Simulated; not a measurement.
For Ti (Fm-3m, No. 225; start COD 1534878; another form than the element's usual one), PBEsol (plane waves, PAW) gives:

- equilibrium lattice constant a = 4.056 Å
- bulk modulus = 115 GPa
- cohesive energy = 5.78 eV/atom

Problem. What does r²SCAN (PAW) give for the same quantities?

Solution. 
- lattice constant a: 4.111 Å (increases by 1.4 %)
- bulk modulus: 112 GPa (falls by 2.6 %)
- cohesive energy: 4.59 eV/atom (decreases by 1.19 eV/atom)

Changes are worked out from the printed values.

Unless a cell is named, each level is at its own relaxed cell (PBEsol 16.68, r²SCAN 17.37 Å³/atom).

Caveats: the cohesive energies are taken against a free Ti atom with a moment of 4 μB (a quintet) at both levels, whereas the real atom's ground state is a triplet (3d²4s²); the bulk modulus is −V dP/dV from two relaxed cells at ±2 % in volume (PBEsol, r²SCAN); the relaxation could not lower the start's symmetry, so the cell can be a saddle point above a distorted one (PBEsol, r²SCAN). The program's density-functional and Hartree–Fock values are scalar-relativistic unless marked +SOC, with PAW data made under PBE.
